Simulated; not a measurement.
Zincblende SiC (3C), lowered to Imm2 by the stress, r2SCAN with spin-orbit coupling, rigid bands: Condition of this run: uniaxial stress along [110] of -5 GPa (compression positive) (the target of the relaxation). band gap 1.60 eV, N_c = 4.84e18 cm⁻³ and N_v = 5.30e19 cm⁻³ at 300 K, conductivity masses along x (a = (0.01, 2.19, 2.17) Å; b = (2.19, 0.01, 2.17) Å; c = (2.20, 2.20, 0.00) Å) of 0.239 mₑ (electrons) and 0.662 mₑ (holes). Take k_BT = 0.02585 eV.

Question: What thermal injection velocity √(2k_BT/πm) limits a ballistic channel along x?

Answer: 1.10e7 cm/s for electrons and 6.61e6 cm/s for holes, a ratio of √(m_h/m_e) = 1.66, for dilute carriers.

Question: Find the intrinsic carrier density and the intrinsic Fermi level.

Answer: n_i = √(N_c N_v) exp(−E_g/2k_BT) = 1.60e19 × exp(−30.95) = 5.8e5 cm⁻³. The level lies (k_BT/2) ln(N_v/N_c) = 31 meV from mid-gap (positive towards the conduction band). Each 0.1 eV added to the gap lowers n_i by a factor of 6.9.

Question: A film of it is 5 nm thick, with its normal along x. Estimate the confinement energies in an infinite well.

Answer: ħ²π²/(2m t²) = 0.376 eV·nm²/(m/mₑ × t²) gives 62.9 meV for electrons and 22.7 meV for holes, so the gap would widen to about 1.69 eV. Finite barriers and nonparabolic bands lower this, and with several valleys or bands the heaviest mass along the normal sets the lowest level, not this average.

Rigid, parabolic bands with the computed gap; masses take one relaxation time for all states. Geometry: cell and atoms relaxed with PBEsol.
